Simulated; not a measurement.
Li3HSe (model structure, started from the Li3OCl type, Pm-3m, No. 221, 5 atoms in the cell)

Calculation: G0W0@PBEsol (plane waves, hard PAW, contour deformation, complete-basis limit).

Run with largest k mesh 6×6×6 (not extrapolated in the mesh).

Cell (relaxed with PBEsol):

```cif
data_HLi3Se
_chemical_formula_sum 'Li3 H1 Se1'
_space_group_name_H-M_alt 'P 1'
_space_group_IT_number 1
_cell_length_a 4.74598
_cell_length_b 4.74598
_cell_length_c 4.74598
_cell_angle_alpha 90.000
_cell_angle_beta 90.000
_cell_angle_gamma 90.000
loop_
_space_group_symop_operation_xyz
  'x, y, z'
loop_
_atom_site_label
_atom_site_type_symbol
_atom_site_fract_x
_atom_site_fract_y
_atom_site_fract_z
_atom_site_occupancy
Li1 Li 0.00000 0.50000 0.50000 1
Li2 Li 0.50000 0.00000 0.50000 1
Li3 Li 0.50000 0.50000 0.00000 1
H1 H 0.00000 0.00000 0.00000 1
Se1 Se 0.50000 0.50000 0.50000 1
```

```json
{
  "band_gap": "3.32 eV (indirect)"
}
```

Note: the relaxation could raise the start's symmetry but not lower it, so the cell can be a saddle point; the gap holds a correction of +0.15 eV to the complete basis.

Spin–orbit coupling is not included.

Cost on a shared machine: roughly 110 core-minutes.

A model structure was made by putting elements into a prototype or built by hand; it is no filed structure, need not be a known phase, and can be a saddle point held by its symmetry.

The program is an electronic-structure code.
